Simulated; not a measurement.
zinc blende InP, (110) cell, strained to CuI (held in plane at the lattice of CuI): strain +2.03 and +2.03 % in plane, -1.21 % along the normal after relaxing.

```xyz
4
Lattice="4.2992 0.0000 0.0000 0.0000 6.0800 0.0000 0.0000 0.0000 4.1626" Properties=species:S:1:pos:R:3 pbc="T T T"
In     0.0000     0.0140     0.0000
P      2.1496     1.5060     0.0000
In     2.1496     3.0540     2.0813
P      0.0000     4.5460     2.0813
```

Levels used, each named beside its values: PBE (plane waves to 420 eV, PAW); r2SCAN (plane waves to 500 eV, PAW); PBE with spin-orbit coupling (plane waves to 420 eV, PAW); HSE06 (plane waves to 420 eV, PAW). Geometries and values that name no level are of the first. Values not marked SOC have no spin–orbit coupling; PBE gaps are too small against experiment. Its k-point mesh 7×5×8, Fermi–Dirac width 0.01 eV. HSE06 ran on meshes of its own (5×3×5); its edges and gaps are taken over the mesh and over extra points off it, mostly where PBE has its edges.

All levels ran on one geometry.

```
level     mesh  gap (eV)  valence edge over the mean potential (eV)  conduction edge (eV)
-------  -----  --------  -----------------------------------------  --------------------
PBE      7×5×8      0.16                                       3.09                  3.25
r2SCAN   7×5×8      0.57                                       2.91                  3.48
HSE06    5×3×5         ?                                          ?                     ?
PBE+SOC  7×5×8      0.16                                       3.09                  3.25
```

Question: Some entries are withheld; supply them.

Answer: 
- HSE06, gap (eV): 0.88
- HSE06, valence edge over the mean potential (eV): 2.68
- HSE06, conduction edge (eV): 3.56
